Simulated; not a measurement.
The starting structures come from a database of crystals and need not be the phases stable at ambient conditions.

# Evanescent states of NbCu3Te4 (P-43m, not sure to be the ambient phase, 8 atoms a cell, 26.6 Å³ an atom, -2 GPa at this level) along the normal of (110)

The numbers are results of PBEsol (plane waves, PAW), not measurements.

No gap correction and no spin-orbit coupling.

Energies count from the valence-band top; κ is the least over a 6×4 mesh across the current.

| E (eV) | κ (1/Å) | where |
|---|---|---|
| 0.03 | 0.048 | off Γ |
| 0.09 | 0.081 | off Γ |
| 0.15 | 0.102 | off Γ |
| 0.21 | 0.118 | off Γ |
| 0.27 | [?] | off Γ |
| 0.33 | [?] | off Γ |
| 0.39 | [?] | off Γ |
| 0.45 | [?] | off Γ |
| 0.51 | [?] | off Γ |
| 0.57 | [?] | off Γ |
| 0.63 | 0.181 | off Γ |
| 0.69 | [?] | off Γ |
| 0.75 | 0.181 | off Γ |
| 0.81 | 0.155 | off Γ |
| 0.87 | 0.115 | off Γ |
| 0.93 | 0.042 | off Γ |

Task: Fill in the missing entries.

Result: 
- 0.27, κ (1/Å): 0.131
- 0.33, κ (1/Å): 0.143
- 0.39, κ (1/Å): 0.152
- 0.45, κ (1/Å): 0.161
- 0.51, κ (1/Å): 0.168
- 0.57, κ (1/Å): 0.175
- 0.69, κ (1/Å): 0.187
